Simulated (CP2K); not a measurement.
Band structure of the (001) slab of NbP (cut from a parent of space group no. 109; 8 atoms in the cell).

```
CELL_PARAMETERS angstrom
      3.34985     0.00000     0.00000
      0.00000     3.34985     0.00000
      0.00000     0.00000    22.52880
ATOMIC_POSITIONS crystal
  Nb 0.49683 0.50577 0.73206
  Nb 0.48614 0.01337 0.35129
  Nb 0.00133 0.01099 0.48011
  Nb 0.02226 0.47526 0.60744
  P  0.99455 0.00576 0.26874
  P  0.51271 0.99781 0.64722
  P  0.48057 0.50007 0.52183
  P  0.00560 0.49097 0.39131
```

Method of the run: PBE, GPW, DZVP-MOLOPT-PBE-GTH basis, GTH-PBE potentials (POTENTIAL_UZH) (CP2K).

Settings: CUTOFF = 500 Ry; REL_CUTOFF = 50 Ry; SMEAR/METHOD = FERMI_DIRAC; ELECTRONIC_TEMPERATURE = 580.23 K; KPOINTS/SCHEME = MACDONALD 4 4 1 0.125 0.125 0; XC_FUNCTIONAL = PBE; Nb/BASIS_SET = DZVP-MOLOPT-PBE-GTH-q13; Nb/POTENTIAL = GTH-PBE-q13; P/BASIS_SET = DZVP-MOLOPT-PBE-GTH-q5; P/POTENTIAL = GTH-PBE-q5; METHOD = GPW; EPS_DEFAULT = 1e-10; EXTRAPOLATION = USE_GUESS; NGRIDS = 5.

The starting cell comes from a database of computed structures (which also holds hypothetical and non-ambient phases and stackings), without a prior relaxation at this level. The slab is cut from that crystal, and its faces are unrelaxed. Its atoms were displaced at random. Spin polarisation is off. The two faces of this cut differ, and no dipole correction was used. Values carry the incompleteness of an atom-centred basis.

Levels in eV from the Fermi level, bands 33 to 38:
```
point     33     34     35     36    37    38
-----  -----  -----  -----  -----  ----  ----
M      -0.97  -0.93  -0.38   0.02  0.66  1.43
Γ      -1.04  -0.98  -0.31  -0.02  0.33  0.66
X      -1.22  -0.84  -0.17   0.02  0.21  0.37
```

Bands cross the Fermi level along this path, so the cell is metallic at this level.

Higher empty bands are left out: an atom-centred basis made for the valence describes them poorly.
